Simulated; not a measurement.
Starting geometry of a relaxation of a model of amorphous silicon oxide (Si₂₄O₄₉), as a relaxation without the moments of this run left it. It is a model cell: composition and starting density were chosen by hand, and all elements were melted together. Formal charges leave 2 holes over.

```
CELL_PARAMETERS angstrom
     10.32743     0.00000     0.00000
      0.00000    10.32743     0.00000
      0.00000     0.00000    10.32743
ATOMIC_POSITIONS crystal
  Si 0.32752 0.01466 0.07319
  Si 0.41417 0.37852 0.81927
  Si 0.81231 0.79743 0.10122
  Si 0.54163 0.43748 0.58134
  Si 0.47078 0.91802 0.38992
  Si 0.55501 0.11685 0.19297
  Si 0.91399 0.57898 0.90777
  Si 0.18621 0.89233 0.32128
  Si 0.01951 0.71413 0.64411
  Si 0.58966 0.82536 0.70964
  Si 0.84069 0.97147 0.64604
  Si 0.28162 0.83259 0.74027
  Si 0.93029 0.17177 0.84937
  Si 0.08437 0.50621 0.13615
  Si 0.97938 0.10178 0.39866
  Si 0.53411 0.79003 0.00447
  Si 0.30958 0.61721 0.97212
  Si 0.84252 0.08929 0.11548
  Si 0.64800 0.67471 0.48141
  Si 0.71047 0.38684 0.80250
  Si 0.22408 0.12905 0.82624
  Si 0.95160 0.67907 0.34790
  Si 0.44363 0.20324 0.42384
  Si 0.16568 0.33185 0.35767
  O  0.68913 0.13166 0.11335
  O  0.43082 0.47176 0.69021
  O  0.54999 0.22353 0.30789
  O  0.88640 0.03584 0.78213
  O  0.00063 0.63566 0.50391
  O  0.55955 0.54301 0.46439
  O  0.42191 0.13716 0.11040
  O  0.89816 0.09951 0.26235
  O  0.91594 0.83308 0.63576
  O  0.68208 0.94685 0.65832
  O  0.86697 0.78151 0.24903
  O  0.98701 0.62340 0.77179
  O  0.16813 0.77046 0.64684
  O  0.23124 0.94846 0.17957
  O  0.82300 0.27644 0.80101
  O  0.92310 0.17237 0.00827
  O  0.29742 0.24120 0.37407
  O  0.09026 0.76805 0.32321
  O  0.24637 0.98902 0.75059
  O  0.27292 0.73452 0.86795
  O  0.19201 0.45825 0.44880
  O  0.10449 0.00507 0.39669
  O  0.14592 0.37383 0.20309
  O  0.65311 0.69820 0.63859
  O  0.88176 0.06112 0.51920
  O  0.98446 0.55753 0.24887
  O  0.45131 0.05215 0.47500
  O  0.57149 0.80319 0.42919
  O  0.60547 0.80434 0.86425
  O  0.33578 0.24015 0.79719
  O  0.04052 0.24781 0.41043
  O  0.20176 0.60565 0.08883
  O  0.32752 0.46972 0.91552
  O  0.65525 0.78178 0.10551
  O  0.79271 0.65580 0.41656
  O  0.56677 0.34897 0.86591
  O  0.49427 0.29525 0.53692
  O  0.08091 0.19516 0.80176
  O  0.45186 0.65776 0.02918
  O  0.88264 0.70573 0.99566
  O  0.85291 0.94282 0.06110
  O  0.42982 0.90927 0.01261
  O  0.43155 0.83305 0.68164
  O  0.68312 0.42095 0.65055
  O  0.32603 0.85389 0.38588
  O  0.53627 0.97090 0.25511
  O  0.00320 0.48231 0.99914
  O  0.77499 0.51023 0.87725
  O  0.22531 0.08112 0.97556
```

Computed with PBE, scalar-relativistic without spin-orbit coupling (plane waves to 420 eV, PAW). Sampling: the zone centre alone; Fermi-Dirac width 0.01 eV; collinear spin, started from moments on atoms (at the end a net moment of 0.0 μB, with unpaired spins of both signs, a broken-symmetry state; no other order was tried). The cell is held.

Neighbours within Si-Si 2.60 Å, Si-O 1.96 Å, O-O 1.58 Å count as bonded. Two cations that share two anions don't count as bonded, nor two that share one unless they lie closer than Si-Si 2.38 Å.

Question: What does the relaxation do?

Answer: The energy falls by 1 meV/atom in 8 steps, and the largest force component goes from 0.80 to 0.024 eV/Å. Self-consistency was reached. Stress components of up to 5.0 GPa stay. Mean coordination at one set of cut-offs (metal atoms count anions alone where O, N, F or Cl are present): Si 4.04 to 4.04, O 1.98 to 1.98.

Question: Which 6 atoms move most, and how (Å, apart from the cell's own change and a common shift)?

Answer: 
| atom | dx | dy | dz |
|---|---|---|---|
| O45 | 0.11 | -0.07 | -0.01 |
| Si24 | 0.01 | -0.05 | -0.05 |
| O59 | -0.03 | -0.02 | -0.05 |
| O29 | 0.02 | 0.05 | -0.01 |
| O42 | 0.00 | 0.01 | -0.05 |
| O47 | -0.02 | -0.03 | -0.03 |
